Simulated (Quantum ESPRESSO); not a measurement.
Input and output of a relaxation of the atoms for RuAl (P4mm, 2 atoms in the cell) (Quantum ESPRESSO).

Method: PBE, SSSP 1.1.2 efficiency (PBE) pseudopotentials (plane waves; Quantum ESPRESSO).

The input file:

```fortran
&control
    calculation = 'relax'
    prefix = 'pwscf'
    outdir = './work'
    pseudo_dir = './'
    forc_conv_thr = 1.9e-03
/
&system
    ibrav = 0
    nat = 2
    ntyp = 2
    ecutwfc = 60
    ecutrho = 480
    occupations = 'smearing'
    smearing = 'fermi-dirac'
    degauss = 0.0073499
/
&electrons
    conv_thr = 1.0e-11
    mixing_beta = 0.5
/
&ions
/
ATOMIC_SPECIES
Al    26.9815  Al.pbe-n-kjpaw_psl.1.0.0.UPF
Ru   101.0700  Ru_ONCV_PBE-1.0.oncvpsp.upf
ATOMIC_POSITIONS angstrom
Al    1.4875250000    1.4875250000    1.6375240460
Ru    0.0000000000    0.0000000000    0.0000000000
K_POINTS automatic
9 9 9  0 0 0
CELL_PARAMETERS bohr
   5.6220297071     0.0000000000     0.0000000000
   0.0000000000     5.6220297071     0.0000000000
   0.0000000000     0.0000000000     5.6220297071
```

The program printed (abridged):

```
     Self-consistent Calculation

     iteration #  1     ecut=    60.00 Ry     beta= 0.50

     Threshold (ethr) on eigenvalues was too large:
     Diagonalizing with lowered threshold

     total energy              =    -228.12339269 Ry
     estimated scf accuracy    <       0.05692748 Ry

     iteration #  2     ecut=    60.00 Ry     beta= 0.50

     total energy              =    -228.13136451 Ry
     estimated scf accuracy    <       0.02546212 Ry

     iteration #  3     ecut=    60.00 Ry     beta= 0.50

     total energy              =    -228.13542324 Ry
     estimated scf accuracy    <       0.00207782 Ry

   [... 5 blocks of this kind left out ...]

     iteration #  9     ecut=    60.00 Ry     beta= 0.50

     total energy              =    -228.13564600 Ry
     estimated scf accuracy    <          3.3E-11 Ry

     iteration # 10     ecut=    60.00 Ry     beta= 0.50
     End of self-consistent calculation

     the Fermi energy is    16.5552 ev

!    total energy              =    -228.13564600 Ry
     estimated scf accuracy    <          1.7E-12 Ry
     smearing contrib. (-TS)   =      -0.00408203 Ry
     internal energy E=F+TS    =    -228.13156397 Ry

     convergence has been achieved in  10 iterations

     Forces acting on atoms (cartesian axes, Ry/au):

     atom    1 type  1   force =     0.00000000    0.00000000   -0.04794631
     atom    2 type  2   force =     0.00000000    0.00000000    0.04794631

     Total force =     0.067806     Total SCF correction =     0.000001

     BFGS Geometry Optimization
     Energy error            =      4.6E-03 Ry
     Gradient error          =      4.8E-02 Ry/Bohr

     number of scf cycles    =   1
     number of bfgs steps    =   0

   [... lines left out ...]
     the Fermi energy is    16.5666 ev
!    total energy              =    -228.14247122 Ry
     Total force =     0.000000     Total SCF correction =     0.000001
     bfgs converged in   5 scf cycles and   4 bfgs steps
   [... lines left out ...]
     (criteria: energy <  1.0E-04 Ry, force <  1.9E-03 Ry/Bohr)

     End of BFGS Geometry Optimization

     Final energy             =    -228.1424712243 Ry

     File ./work/pwscf.bfgs deleted, as requested
Begin final coordinates

ATOMIC_POSITIONS (angstrom)
Al               1.4875250000        1.4875250000        1.5625242690
Ru               0.0000000000        0.0000000000        0.0749997770
End final coordinates

   JOB DONE.
```

The run converged.  The full log also holds: “SCF correction compared to forces is large: reduce conv_thr to get better values”.

Summary of the result:
```
Item                                          Value
------------------------------------  -------------
Free energy E − TS                    -3104.0365 eV
Fermi level (on the code's own zero)       16.57 eV
Relaxation steps                                  4
```

The starting cell has typed, rounded lattice constants, without a prior relaxation at this level. Its lattice was rescaled by up to half a per cent. For this run, on top of that: one atom moved by 0.15 angstrom. Spin polarisation is off. The relaxation keeps the symmetry of its start, so its end need not be a minimum.

Cost on one core of a shared machine: roughly 2 min.
